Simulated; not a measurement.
Consider the following.

```
CELL_PARAMETERS angstrom
      4.13610     0.00000     0.00000
     -2.06805     3.67382     0.00000
      0.00000     0.00000     6.82248
ATOMIC_POSITIONS crystal
  Cd 0.00000 0.00000 0.00000
  I  0.33308 0.66615 0.25646
  I  0.66692 0.33385 0.74354
```

No spin polarisation.

Computed with PBE-D3(BJ) (PAW; 420 eV plane waves; no spin-orbit coupling). Γ-centred 9×9×5 mesh, Fermi–Dirac width 0.05 eV.

Question: Predict the gap character, smallest direct gap and pressure.

Answer: Gap character: indirect, k = (0, 0.111, -0.200) in the run's primitive reciprocal basis → k = (0.444, 0, -0.400) in the run's primitive reciprocal basis
Smallest direct gap: 2.59 eV
Pressure (mean of the normal stresses, compression positive): 0.60 GPa

With I present, leaving out spin-orbit coupling can change the band edges. The cells carry an imposed strain or load. Stability against distortions was not tested. The cell was made from CdI$_{2}$ in the CdI2 type structure (space group P-3m1, No. 164; layered, stacked along the Cartesian z axis) by this change: uniaxial strain ε_xx = −2.50 %.
